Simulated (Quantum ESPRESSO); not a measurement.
**Convergence test for Ti2AlC (P6_3/mmc, 8 atoms in the cell)**

```xyz
8
Lattice="3.0574 0.0000 0.0000 -1.5287 2.6478 0.0000 0.0000 0.0000 13.6860" Properties=species:S:1:pos:R:3 pbc="T T T"
Ti     0.0000     1.7652     1.1498
Ti     1.5287     0.8826    12.5362
Ti     1.5287     0.8826     7.9927
Ti     0.0000     1.7652     5.6932
Al     0.0000     1.7652    10.2645
Al     1.5287     0.8826     3.4215
C      0.0000     0.0000     0.0000
C      0.0000     0.0000     6.8430
```

Method: LDA (PZ), GBRV 1.5 ultrasoft (LDA) pseudopotentials (plane waves; Quantum ESPRESSO 7.5).

The starting cell comes from a database of computed structures (which also holds hypothetical and non-ambient phases and stackings), without a prior relaxation at this level. Spin polarisation is off. In the base run, with a pressure of about -7 GPa the cell is away from its equilibrium volume at this level.

Held fixed: occupations = smearing; smearing = fd; degauss = 0.0073499 Ry; potentials = {Ti: ti_lda_v1.4.uspp.F.UPF, Al: al_lda_v1.uspp.F.UPF, C: c_lda_v1.2.uspp.F.UPF}; K_POINTS = automatic 7 7 2 1 1 1; conv_thr = 1e-10 Ry. Moved along with it: ecutrho.

ΔF is the free energy per atom less that of the last row (100 Ry).

```json
[
 {"ecutwfc": "20 Ry", "ΔF (meV/atom)": "700.3", "pressure (GPa)": "-51.52", "largest force (eV/Å)": "0.531", "plane waves": "1142", "iterations": "14"},
 {"ecutwfc": "25 Ry", "ΔF (meV/atom)": "73.8", "pressure (GPa)": "-12.84", "largest force (eV/Å)": "0.447", "plane waves": "1594", "iterations": "17"},
 {"ecutwfc": "30 Ry", "ΔF (meV/atom)": "13.8", "pressure (GPa)": "-7.67", "largest force (eV/Å)": "0.514", "plane waves": "2099", "iterations": "17"},
 {"ecutwfc": "35 Ry", "ΔF (meV/atom)": "7.3", "pressure (GPa)": "-7.10", "largest force (eV/Å)": "0.515", "plane waves": "2663", "iterations": "17"},
 {"ecutwfc": "40 Ry", "ΔF (meV/atom)": "5.5", "pressure (GPa)": "-7.07", "largest force (eV/Å)": "0.516", "plane waves": "3208", "iterations": "19"},
 {"ecutwfc": "45 Ry", "ΔF (meV/atom)": "4.5", "pressure (GPa)": "-7.04", "largest force (eV/Å)": "0.517", "plane waves": "3834", "iterations": "18"},
 {"ecutwfc": "50 Ry", "ΔF (meV/atom)": "4.1", "pressure (GPa)": "-7.01", "largest force (eV/Å)": "0.517", "plane waves": "4497", "iterations": "18"},
 {"ecutwfc": "57 Ry", "ΔF (meV/atom)": "4.0", "pressure (GPa)": "-7.00", "largest force (eV/Å)": "0.517", "plane waves": "5455", "iterations": "15"},
 {"ecutwfc": "65 Ry", "ΔF (meV/atom)": "3.5", "pressure (GPa)": "-7.06", "largest force (eV/Å)": "0.518", "plane waves": "6654", "iterations": "19"},
 {"ecutwfc": "75 Ry", "ΔF (meV/atom)": "1.89", "pressure (GPa)": "-7.10", "largest force (eV/Å)": "0.518", "plane waves": "8236", "iterations": "16"},
 {"ecutwfc": "88 Ry", "ΔF (meV/atom)": "0.27", "pressure (GPa)": "-7.04", "largest force (eV/Å)": "0.518", "plane waves": "10457", "iterations": "18"},
 {"ecutwfc": "100 Ry", "ΔF (meV/atom)": "0.00", "pressure (GPa)": "-7.02", "largest force (eV/Å)": "0.518", "plane waves": "12648", "iterations": "17"}
]
```

Largest force within 0.01 eV/Å of the last row: from ecutwfc = 30 Ry on; the one before it is off by 0.072 eV/Å. The value it settles on is 0.518 eV/Å at this level of theory and with the other settings as held.
